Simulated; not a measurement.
A working input for HfB2 (P6/mmm, 3 atoms in the cell) (DFT, revPBE, plane waves, PAW files made with PBE):

Input:
```yaml
crystal:
  lattice:
    - [3.108558, 0.000000, 0.000000]
    - [-1.554279, 2.692090, 0.000000]
    - [0.000000, 0.000000, 3.452420]
  atoms:
    - { symbol: Hf, position: [0.000000, 0.000000, 0.000000] }
    - { symbol: B, position: [0.333333, 0.666667, 0.500000] }
    - { symbol: B, position: [0.666667, 0.333333, 0.500000] }
basis:
  ecutwfc: 420.0 eV
kpoints:
  mp_grid: { grid: [12, 12, 10] }
hamiltonian:
  xc: revpbe
  pseudopotentials: { paw: { folder: ./paw }, kind: paw }
scf:
  occupations: { method: gaussian, width: 0.272 eV }
output:
  forces: true
  eigenvalues: true
  stress: true
```

The run converged in 8 iterations: free energy E − TS (on the zero of these files) -16047.4317 eV; Fermi level (on the code's own zero) 19.90 eV; pressure 12.28 GPa. Each of these slips is then made, one at a time:

(1)
```diff
-    - [3.108558, 0.000000, 0.000000]
-    - [-1.554279, 2.692090, 0.000000]
-    - [0.000000, 0.000000, 3.452420]
+    - [1.644978, 0.000000, 0.000000]
+    - [-0.822489, 1.424593, 0.000000]
+    - [0.000000, 0.000000, 1.826942]
```

(2)
```diff
-  occupations: { method: gaussian, width: 0.272 eV }
+  occupations: { method: fixed }
```

Q: How does each altered input end?

A: 
(1) Cell lengths in the wrong unit (bohr against Å). The run converged in 10 iterations without an error; against the sound input the free energy goes up by 100 eV/atom and the pressure goes from 12.28 to 20180 GPa.

(2) Fixed (insulator-type) occupations in a metal. The run converged in 8 iterations without an error; against the sound input the free energy rises by 10.1 meV/atom and the pressure stays near 12.33 GPa while the zz stress (positive for compression) goes from 10.94 to 9.82 GPa. The full log also holds (shortened here): “WARN: iter 1: σ=0 fill of 16 bands saw a band overlap (occupied 20.9296 eV > unoccupied 19.1591 eV) — on an unconverged iterate often a transient of an (band_overlap_at_count)”.

The starting cell comes from a database of computed structures (which also holds hypothetical and non-ambient phases and stackings), without a prior relaxation at this level. Its lattice was rescaled by a random factor within 2.5 % of one. In the base run, with a pressure of about 12 GPa the cell is away from its equilibrium volume at this level. The program's pressure includes its estimate of the finite-basis (Pulay) stress.

Left out of this page: 4 runs of the series outside the window shown, repeating another row's setting, or not comparable; 1 run of the series stopped by limits of time or memory.
